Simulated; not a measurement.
The parent structure is FeS₂ (space group Pnnm, No. 58; non-magnetic).

```cif
data_Fe2S4
_chemical_formula_sum 'Fe2 S4'
_space_group_name_H-M_alt 'P 1'
_space_group_IT_number 1
_cell_length_a 4.43088
_cell_length_b 5.40054
_cell_length_c 3.37928
_cell_angle_alpha 90.000
_cell_angle_beta 90.000
_cell_angle_gamma 90.000
loop_
_space_group_symop_operation_xyz
  'x, y, z'
loop_
_atom_site_label
_atom_site_type_symbol
_atom_site_fract_x
_atom_site_fract_y
_atom_site_fract_z
_atom_site_occupancy
Fe1 Fe 0.00000 0.00000 0.00000 1
Fe2 Fe 0.50000 0.50000 0.50000 1
S1 S 0.20096 0.37783 0.00000 1
S2 S 0.70096 0.12217 0.50000 1
S3 S 0.29904 0.87783 0.50000 1
S4 S 0.79904 0.62217 0.00000 1
```

All numbers come from r2SCAN, PAW, 500 eV (scalar-relativistic without spin-orbit coupling).

Before the change:

* **Pressure**: 0.00 GPa
* **Band gap**: 1.35 eV
* **Smallest direct gap**: 1.66 eV
* **Gap character**: indirect, Γ–X (89 % along) → T

Modification: an isotropic linear strain of −5.34 %; the atoms relax in the strained cell.

What happens to the pressure, band gap, smallest direct gap and gap character?

The pressure (mean of the normal stresses, compression positive) goes from zero to 37.54 GPa; the band gap rises by 0.105 eV, from 1.35 eV to 1.46 eV; the smallest direct gap rises by 0.11 eV to 1.77 eV; the gap character goes from indirect, Γ–X (89 % along) → T to indirect, k = (3/8, 0, 0) in the run's primitive reciprocal basis → k = (0, 0.167, 0) in the run's primitive reciprocal basis.

Whether these cells are dynamically stable was not tested. Starting moments died away, wholly or in part, for the base; another magnetic solution may exist. The final runs are not spin-polarised.
